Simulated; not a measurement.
Start of a relaxation of (SrTiO3)4/(KTaO3)4 cubic perovskite (001) superlattice on KTaO3 +2.0% (untilted, as the cell's symmetry holds it, where a distortion can lie lower):

```
CELL_PARAMETERS angstrom
      4.10509     0.00000     0.00000
      0.00000     4.10509     0.00000
      0.00000     0.00000    31.13484
ATOMIC_POSITIONS crystal
  Sr 0.00000 0.00000 0.00000
  O  0.50000 0.50000 0.00000
  Ti 0.50000 0.50000 0.06127
  O  0.50000 0.00000 0.06127
  O  0.00000 0.50000 0.06127
  Sr 0.00000 0.00000 0.12255
  O  0.50000 0.50000 0.12255
  Ti 0.50000 0.50000 0.18382
  O  0.50000 0.00000 0.18382
  O  0.00000 0.50000 0.18382
  Sr 0.00000 0.00000 0.24509
  O  0.50000 0.50000 0.24509
  Ti 0.50000 0.50000 0.30637
  O  0.50000 0.00000 0.30637
  O  0.00000 0.50000 0.30637
  Sr 0.00000 0.00000 0.36764
  O  0.50000 0.50000 0.36764
  Ti 0.50000 0.50000 0.42891
  O  0.50000 0.00000 0.42891
  O  0.00000 0.50000 0.42891
  K  0.00000 0.00000 0.49141
  O  0.50000 0.50000 0.49141
  Ta 0.50000 0.50000 0.55514
  O  0.50000 0.00000 0.55514
  O  0.00000 0.50000 0.55514
  K  0.00000 0.00000 0.61887
  O  0.50000 0.50000 0.61887
  Ta 0.50000 0.50000 0.68259
  O  0.50000 0.00000 0.68259
  O  0.00000 0.50000 0.68259
  K  0.00000 0.00000 0.74632
  O  0.50000 0.50000 0.74632
  Ta 0.50000 0.50000 0.81005
  O  0.50000 0.00000 0.81005
  O  0.00000 0.50000 0.81005
  K  0.00000 0.00000 0.87377
  O  0.50000 0.50000 0.87377
  Ta 0.50000 0.50000 0.93750
  O  0.50000 0.00000 0.93750
  O  0.00000 0.50000 0.93750
```

These are PBE (plane waves to 420 eV, PAW) values and carry that method's errors. Scalar-relativistic, without spin–orbit coupling; the runs are not spin-polarised. Its k-point mesh 9×9×2, Fermi–Dirac width 0.05 eV.

Held fixed: cell quantities a, b, angles; free forces relaxed under 0.02 eV/Å.

**Question.** What does it relax into, and how much energy is released?

**Answer.** The energy falls by 1.111 eV, and the end has space group P4mm, which the start had and the run cannot lower.

```
CELL_PARAMETERS angstrom
      4.10509     0.00000     0.00000
      0.00000     4.10509     0.00000
      0.00000     0.00000    31.52566
ATOMIC_POSITIONS crystal
  Sr 0.00000 0.00000 0.00432
  O  0.50000 0.50000 0.99844
  Ti 0.50000 0.50000 0.06318
  O  0.50000 0.00000 0.05988
  O  0.00000 0.50000 0.05988
  Sr 0.00000 0.00000 0.12607
  O  0.50000 0.50000 0.12128
  Ti 0.50000 0.50000 0.18613
  O  0.50000 0.00000 0.18262
  O  0.00000 0.50000 0.18262
  Sr 0.00000 0.00000 0.24883
  O  0.50000 0.50000 0.24414
  Ti 0.50000 0.50000 0.30876
  O  0.50000 0.00000 0.30523
  O  0.00000 0.50000 0.30523
  Sr 0.00000 0.00000 0.37224
  O  0.50000 0.50000 0.36698
  Ti 0.50000 0.50000 0.43026
  O  0.50000 0.00000 0.42613
  O  0.00000 0.50000 0.42613
  K  0.00000 0.00000 0.48981
  O  0.50000 0.50000 0.49230
  Ta 0.50000 0.50000 0.55361
  O  0.50000 0.00000 0.55558
  O  0.00000 0.50000 0.55558
  K  0.00000 0.00000 0.61783
  O  0.50000 0.50000 0.61954
  Ta 0.50000 0.50000 0.68083
  O  0.50000 0.00000 0.68284
  O  0.00000 0.50000 0.68284
  K  0.00000 0.00000 0.74502
  O  0.50000 0.50000 0.74677
  Ta 0.50000 0.50000 0.80813
  O  0.50000 0.00000 0.81009
  O  0.00000 0.50000 0.81009
  K  0.00000 0.00000 0.87154
  O  0.50000 0.50000 0.87396
  Ta 0.50000 0.50000 0.93611
  O  0.50000 0.00000 0.93872
  O  0.00000 0.50000 0.93872
```
